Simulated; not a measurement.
NiAs-type NiSb, treated with PBEsol (plane waves, PAW).

Numerical settings: plane-wave cutoff 520 eV, 18×18×12 k mesh (along the axes of the cell as run), Fermi–Dirac smearing 0.071 eV (set by the program), no spin polarisation, scalar-relativistic PAW data made under PBE.

Computed at the level's own relaxed cell.

Elastic tensor (GPa, Voigt notation, ions relaxed):

```
  196.6   103.4    90.5     0.0     0.0     0.0
  103.4   196.6    90.5     0.0     0.0     0.0
   90.5    90.5   205.2     0.0     0.0     0.0
    0.0     0.0     0.0    69.7     0.0     0.0
    0.0     0.0     0.0     0.0    69.7     0.0
    0.0     0.0     0.0     0.0     0.0    46.6
```

**Question.** Work out the Voigt, Reuss and Hill averages of the bulk and shear moduli, Young's modulus and Poisson's ratio from the printed constants.

**Answer.** K_V = [C11 + C22 + C33 + 2(C12 + C13 + C23)]/9 = [598.4 + 2 × 284.4]/9 = 129.7 GPa. G_V = [598.4 − 284.4 + 3 × 186.0]/15 = 58.1 GPa. From the compliances S = C⁻¹, K_R = 129.7 and G_R = 56.3 GPa. Hill means: K = 129.7, G = 57.2 GPa. E = 9KG/(3K + G) = 150 GPa, ν = (3K − 2G)/(6K + 2G) = 0.31, K/G = 2.27.

The computed numbers hold no vibrational or temperature effects.

The program is a code for electronic structure.
